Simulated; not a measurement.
Take Pt in the fcc (Cu type) structure (space group Fm-3m, No. 225; a = 3.8954 Å; relaxed with 0.1 eV smearing) as the base.

Structures relaxed with DFT with LDA, PAW potentials and a 420 eV plane-wave cutoff, no spin-orbit coupling.

Base:

Simulated powder pattern, Cu Kα1, λ = 1.54056 Å (kinematic, ideal powder, no thermal factors, no anomalous dispersion; the 10 strongest lines at most, above 2 %, up to 2θ = 90°):

```csv
2θ (°),I/Imax (%),hkl
40.06,100,(111)
46.59,49,(200)
68.01,32,(220)
81.97,40,(311)
86.47,12,(222)
```

Perturbation: every lattice vector is shortened by 1.50 %; the atoms relax in the strained cell.

After the change:

Simulated powder pattern, Cu Kα1, λ = 1.54056 Å (kinematic, ideal powder, no thermal factors, no anomalous dispersion; the 10 strongest lines at most, above 2 %, up to 2θ = 90°):

```json
[
 {"2θ (°)": "40.70", "I/Imax (%)": "100", "hkl": "(111)"},
 {"2θ (°)": "47.34", "I/Imax (%)": "49", "hkl": "(200)"},
 {"2θ (°)": "69.20", "I/Imax (%)": "32", "hkl": "(220)"},
 {"2θ (°)": "83.49", "I/Imax (%)": "40", "hkl": "(311)"},
 {"2θ (°)": "88.12", "I/Imax (%)": "12", "hkl": "(222)"}
]
```

The indices refer to the base's conventional cell; one index is shown for lines that coincide.

No phonon test of stability was made. The final runs are not spin-polarised.
